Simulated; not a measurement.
Take Bi2Te3 in the Bi2Te3 type structure (space group R-3m, No. 166; a = 4.315 Å, c = 29.619 Å (hexagonal axes)) as the base. Axes: x lies along a and z along c of the hexagonal cell.

Perturbation: the cell is compressed by 0.84 % along x with no lateral relaxation, atoms relaxed at fixed cell.

Levels (PAW): PBEsol-D3(BJ) (420 eV, no spin-orbit coupling); r2SCAN (500 eV, no spin-orbit coupling).

The geometry is relaxed with PBEsol-D3(BJ).

| Property | Result |
|---|---|
| PBEsol-D3(BJ) lowest conduction level above the VBM at special points | Γ 0.17 eV; V₂ 0.38 eV; M₂ 0.46 eV; L₂ 0.54 eV |
| PBEsol-D3(BJ) width of the top valence band | 1.96 eV |
| PBEsol-D3(BJ) gap character | direct at Γ |

Predict the lowest conduction level above the VBM at special points, width of the top valence band and gap character from r2SCAN.

The lowest conduction level above the VBM at special points changes from Γ 0.17 eV; V₂ 0.38 eV; M₂ 0.46 eV; L₂ 0.54 eV to Γ 0.37 eV; V₂ 0.56 eV; M₂ 0.65 eV; L₂ 0.67 eV; the width of the top valence band increases by 0.136 eV (1.96 eV → 2.09 eV); the gap character stays direct at Γ.

Single points use the geometry relaxed with PBEsol-D3(BJ). Spin-orbit coupling, missing from both runs, inverts the band edges of Bi2Te3 at Γ, so the gaps and the direct character here are those of the scalar-relativistic bands, not of the real material. The cells carry an imposed strain or load. No phonon test of stability was made. Bi2Te3 is a narrow-gap semiconductor in reality too. k-point labels follow each cell's own Brillouin zone.
